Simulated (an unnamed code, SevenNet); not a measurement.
**AlB2-type AlB2, lattice parameter c**

Reference value: 3.255 Å (measured, 300 K, not corrected to a static lattice, Al-deficient sample, Al0.89B2; as tabulated in Loa et al. (2002), arXiv:cond-mat/0206051).

```tsv
level (code)	value (Å)
SevenNet-l3i5	3.278
LDA (unnamed code)	3.231
PBE (unnamed code)	…
PBE-D4 (unnamed code)	3.239
Hartree–Fock (unnamed code)	3.318
```

### Question
What belongs in the gaps?

### Answer

- PBE (unnamed code), value (Å): 3.290

Differences against the reference: SevenNet-l3i5 +0.71 %, LDA -0.74 %, PBE +1.08 %, PBE-D4 -0.49 %, Hartree–Fock +1.94 %.

The reference is not for a static lattice or low temperature, so close values are not ranked against it.

The measured value isn't corrected to a static lattice, so vibrations enter the comparison.  Cutoffs and k meshes differ between the levels. The unnamed code's density-functional and Hartree–Fock values are scalar-relativistic unless marked +SOC, with PAW data made under PBE.

Machine-learned potentials (SevenNet-l3i5) are trained on DFT data: a solid inside that data is no test of them.

Differences are worked out from the printed values.
